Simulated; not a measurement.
**orthorhombic SnSe: the defect Ag on the Sn site (Ag_Sn)**

The numbers are results of PBE-D3(BJ), PAW (plane waves to 420 eV), not measurements. Cell: 72 sites, 1×3×3 repeats of a cell of 8 atoms; final energies on a 2×2×2 shifted mesh. Site at the start: the Sn site. Finite-size correction: monopole term and site-potential alignment. Dielectric constants: PBE linear response of the host. Host gap at this level: 0.42 eV. Finite-size and sampling errors can reach tenths of an eV here. Levels are measured in PBE's own, too narrow, gap. Spin–orbit coupling is left out, which matters for these heavy elements. Each state is the lowest found from its start.

Charges with a result: +1, 0, −1. Others weren't obtained, and one of them could lie lower, also by skipping a charge.

```json
[
 {"charge": "+1*", "moment (μB)": "not spin-polarised", "point group": "–", "largest move off a lattice site (Å)": "0.67", "image correction with alignment (eV)": "–"},
 {"charge": "0*", "moment (μB)": "quenched", "point group": "–", "largest move off a lattice site (Å)": "0.47", "image correction with alignment (eV)": "–"},
 {"charge": "−1", "moment (μB)": "not spin-polarised", "point group": "Cs", "largest move off a lattice site (Å)": "0.35", "image correction with alignment (eV)": "0.06"}
]
```

* At this level the carrier isn't localised at the defect: at charge +1 holes occupy the valence band; at charge 0 holes occupy the valence band. Such a state is shallow or no state of the defect, and this cell gives it no level. Its atomic moves depend on the cell's size too, since the holes are spread over the cell, and aren't those of an isolated defect in this charge.

Point groups are those of the whole cell at tolerances of 0.03 and 0.1 Å ("near" where only the looser one holds); none is given for unsettled states.

Starting moments that weren't kept: charge 0 began with 1 μB and ended with 0.0.

Flagged in the runs: a host whose relaxation on this sampling wasn't shown to rest, a strain field that reaches the edge of the cell.

All states together cost about 9 core-hours (a rough figure).
